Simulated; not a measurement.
Take Al2Cu (space group I4/mcm, No. 140; a = 6.059 Å, c = 4.874 Å) as the base. Axes: x, y, z lie along a, b, c of the conventional cell.

Level of theory: PBE (plane waves to 420 eV, PAW, without spin-orbit coupling), earlier PAW set.

For the base:

The band gap comes out as zero and the pressure is 0.0 GPa.

The change: tensor shear ε_xz = +3.27 % (engineering shear γ = 0.0654); the atoms relax in the strained cell.

**Question.** What happens to the largest internal atomic displacement, energy relative to the base, band gap and pressure?

**Answer.** The largest internal atomic displacement amounts to 0.035 Å; the energy increases by 6.1 meV/atom; the band gap is still zero; the pressure (mean of the normal stresses, compression positive) goes from zero to 0.2 GPa.

Without a gap, meshes like the base's 12×12×12 leave anisotropic stresses uncertain by several tenths of a GPa, and small strain energies with them. Whether these cells are dynamically stable was not tested. The final runs are not spin-polarised.

The program is an electronic-structure code.
